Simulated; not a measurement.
This concerns the energy of configuration A over configuration B. The value is E(A) − E(B).

Cell A: a sheet of composition Ge2 built on Ge (diamond, Fd-3m) (111), with 1 atoms on that crystal's sites, 2 atoms, hexagonal cell of 4.07 Å (14.4 Å²), symmetry P6/mmm, 0.0 Å thick under 16 Å of vacuum, in-plane vectors held at the crystal's; planes from bottom to top: Ge2, all atoms in one plane; spin state with PBE: run without spin, k-point mesh 8×8×1.
```
Ge
1.0
    4.07385     0.00000     0.00000
   -2.03693     3.52806     0.00000
    0.00000     0.00000    16.00000
Ge
2
Direct
  0.33333   0.66667   0.50000
  0.66667   0.33333   0.50000
```

Cell B: a sheet of composition Ge2 laid out as a (111) plane of Ge (diamond, Fd-3m), 2 atoms, hexagonal cell of 4.07 Å (14.4 Å²), symmetry P-3m1, 0.7 Å thick under 16 Å of vacuum, in-plane vectors held at the crystal's; planes from bottom to top: Ge × 2; all atoms within 0.5 Å of the crystal's sites, so no reconstruction, which faces of such crystals often take at lower energy; a model cell; spin state with PBE: run without spin, k-point mesh 8×8×1.
```xyz
2
Lattice="4.0739 0.0000 0.0000 -2.0369 3.5281 0.0000 0.0000 0.0000 16.6924" Properties=species:S:1:pos:R:3 pbc="T T T"
Ge     0.0000     2.3520     8.6806
Ge     2.0369     1.1760     8.0117
```

Plane-wave PAW calculations with the program, its default PAW set, cutoff 420 eV, 500 eV for r2SCAN. The structures are at rest with PBE, within the held lattices; other levels are single points on them. Neutral cells; Fermi-Dirac smearing of at most 0.05 eV in the solids, energies taken to zero width. The lattices are those relaxed with PBE or held as stated, so at other levels the solids can be strained, which adds to the spread. A dispersion term (D3(BJ), or D4 for r2SCAN) was computed beside these levels and is taken off wherever the name lacks it. No zero-point or thermal terms. Cell A has symmetry P6/mmm and got no random move, so less symmetric positions, which may lie lower, weren't tried. Cell B has symmetry P-3m1 and got no random move, so less symmetric positions, which may lie lower, weren't tried.

Question: Give the value at the level r2SCAN.

Answer: 0.17 eV for A less B, so B lies lower.

Question: How does the value move with the functional?

Answer: 
| Functional | value (eV) | less r2SCAN |
|---|---|---|
| PBE | 0.25 | 0.08 |

The levels span 0.08 eV, from r2SCAN (0.17) to PBE (0.25).
